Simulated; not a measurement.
## A self-consistent single point of Cd (P-3m1, 2 atoms in the cell) with the unnamed code

Method of the run: PBE (plane waves, PAW; the unnamed code).

This input was run:

Unnamed-code input:
```yaml
crystal:
  lattice:
    - [1.485530, -2.573013, 0.000000]
    - [1.485530, 2.573013, 0.000000]
    - [0.000000, 0.000000, 5.603140]
  atoms:
    - { symbol: Cd, position: [0.333333, 0.666667, 0.258924] }
    - { symbol: Cd, position: [0.666667, 0.333333, 0.750000] }
basis:
  ecutwfc: 420.0
kpoints:
  mp_grid: { grid: [13, 13, 6] }
hamiltonian:
  xc: pbe
  pseudopotentials: { kind: paw }
scf:
  occupations: { method: gaussian, width: 0.1 }
output:
  forces: true
  eigenvalues: true
  stress: true
```

Log, with long lists cut:

```
WARN the atoms were moved onto the symmetric positions of the space group found under crystal.symmetry.tolerance 1.0e-5 (fractional …
WARN dft: RAYON_NUM_THREADS=1 ignored (pool sized by the plan → 1); use --threads N
Pseudopotentials: kind: paw
Pseudopotential: Cd, paw, valence charge 20
Crystal: 2 atoms, lattice volume = 42.834 Å³
Basis set: ecut = 420 eV, 835 PW (Γ), exchange–correlation on 40×40×80 points (8 copies of the dense FFT grid, shifted against one another)
Bands: 24, of which v1, the nominal top of the filled ones, is band 20 counted from 1 (19 counted from 0)
Symmetry: 12 space group operations
Space group: P-3m1 (ITA 164), of the structure as read, at distance tolerance 3.5e-5 Å
k-points: 112 of 1014
Initial density: superposition of atomic densities (neutral atoms: chi_scale 0, normalization atom), corrected by the library's trained network
Initial wavefunctions: pseudopotential atomic-orbital guess
Eigensolver: davidson
Functional: x = pbe(κ = 0.804, μ = 0.2195149727645171), c = pbe(β = 0.06672455060314922)
SCF iter   1: F=—  HF=-16508.887241 eV  |F-HF|=—  |Δ(HF+E_count)|=         —  Δρ=8.35e-4  dr2=3.60e-4  ethr=1.77e-3  ⟨swp⟩=5.6  Hψ=10238  notcnv=0
all-band conjugate gradients solve this SCF's bands
preconditioner: auto → Kerker (q_TF=auto, 2.697 Å⁻¹)
SCF iter   2: F=—  HF=-16508.887807 eV  |F-HF|=—  |Δ(HF+E_count)|=   5.65e-4  Δρ=5.60e-4  dr2=1.79e-4  ethr=8.99e-7  ⟨swp⟩=2.1  Hψ=4913  notcnv=0
SCF iter   3: F=—  HF=-16508.887809 eV  |F-HF|=—  |Δ(HF+E_count)|=   1.79e-6  Δρ=1.00e-4  dr2=6.93e-6  ethr=4.47e-7  ⟨swp⟩=2.9  Hψ=3968  notcnv=0
SCF iter   4: F=—  HF=-16508.887816 eV  |F-HF|=—  |Δ(HF+E_count)|=   6.93e-6  Δρ=5.56e-5  dr2=7.61e-7  ethr=1.73e-8  ⟨swp⟩=2.0  Hψ=4032  notcnv=0
iter 5 did not close the SCF: its close was put off for the readings that it lacked (scf_convergence_deferred on its scf_iter line)
SCF iter   5: F=-16508.887816 eV  HF=-16508.887816 eV  |F-HF|=2.58e-8  |Δ(HF+E_count)|=   6.54e-9  Δρ=1.52e-5  dr2=9.00e-8  ethr=1.90e-9  ⟨swp⟩=2.0  Hψ=4341  notcnv=0
SCF iter   6: F=-16508.887816 eV  HF=-16508.887816 eV  |F-HF|=9.02e-9  |Δ(HF+E_count)|=   5.96e-8  Δρ=3.49e-6  dr2=1.54e-8  ethr=2.25e-10  ⟨swp⟩=2.2  Hψ=8942  notcnv=0
SCF 1 converged in 6 iterations: F = -16508.887816 eV  dr2 = 1.54e-8
SCF converged after 6 iterations
Free energy (F): -16508.887816 eV
Harris-Foulkes:  -16508.887816 eV  (|F-HF|=9.02e-9)
Internal energy: -16508.885188 eV  (E = F + TS)
E sigma→0 (E₀):  -16508.886502 eV
Entropy (-TS):   -0.002628 eV (-1.314 meV/atom)
Fermi energy:    14.867407 eV
--- Per-component energies (eV) ---
  E_band       = -783.931888
  E_kinetic    = 1010.064170
  E_local      = -5855.425953  (includes V_loc(G=0)·N_el)
  E_nonlocal   = 63.932777
  E_hartree    = 2759.207086
  E_xc         = -354.798957
  E_vxc        = -445.105747  (∫ρ·V_xc dr)
  E_paw        = -8163.689754  (= ΣΔE_a)
  E_vpaw       = -1075.813658  (= ΣTr[D̂ρ^β])
  E_aug_tail   = 0.000029  (compensation charges beyond the density's cutoff)
  E_ewald      = -5968.174585
  E_smearing   = -0.002628  (= −TS)
  E_closure    = 0.000000  (closes the sum)
  Σ components = -16508.887816   (vs F -16508.887816, Δ=0.00e0)
--- Forces (eV/Å), atoms counted from 1 ---
  atom   1  Cd     0.00000000     0.00000000    -0.10331348
  atom   2  Cd     0.00000000    -0.00000000     0.10331348
  max |Σ_I F_I| component: 1.85e-17 eV/Å
--- Stress (GPa, compression-positive) ---
        3.856201      -0.000000      -0.000000
        0.000000       3.856201      -0.000000
       -0.000000      -0.000000       2.293056
  P = ⅓ Tr σ = 3.3352 GPa (33.352 kbar)
  The stress holds the Pulay correction. Without it, at fixed plane waves, as pw.x and ABINIT print it: P = 3.2691 GPa
--- Band table (eV; the first three rows and the last of 112) ---
  k-point 0: bands = ["-88.2773", "-88.2762", "-49.3376", "-49.3173", "-49.2989", "-49.2989", "-49.2966", "-49.2966", "4.9313", "5.2046", "5.5765", "5.5765", "5.6287", "5.6287", "5.9337", "6.1079", "6.1079", "6.3658", "6.3658", "11.7810", "11.8370", [...]
  k-point 1: bands = ["-88.2773", "-88.2762", "-49.3363", "-49.3186", "-49.2987", "-49.2987", "-49.2968", "-49.2968", "4.9489", "5.1863", "5.5751", "5.5751", "5.6214", "5.6214", "6.1016", "6.1299", "6.1299", "6.3527", "6.3527", "10.0587", "13.8304", [...]
  k-point 2: bands = ["-88.2771", "-88.2764", "-49.3327", "-49.3221", "-49.2983", "-49.2983", "-49.2971", "-49.2971", "4.9967", "5.1371", "5.5759", "5.5759", "5.6041", "5.6041", "6.1847", "6.1847", "6.3151", "6.3151", "6.6021", "8.6021", "16.0952", [...]
  k-point 111: bands = ["-88.2720", "-88.2720", "-49.3403", "-49.3400", "-49.3326", "-49.3320", "-49.3197", "-49.3194", "5.3752", "5.3763", "5.5386", "5.5939", "5.7320", "5.7557", "5.9423", "5.9592", "6.3546", "6.3628", "14.9260", "15.0817", [...]
```

The run converged in 6 iterations.

The starting cell has typed, rounded lattice constants, without a prior relaxation at this level. Its lattice was rescaled by up to half a per cent. One atom was moved a little off its site on purpose. With a pressure of about 3 GPa the cell is away from its equilibrium volume at this level. The unnamed code's pressure includes its estimate of the finite-basis (Pulay) stress.
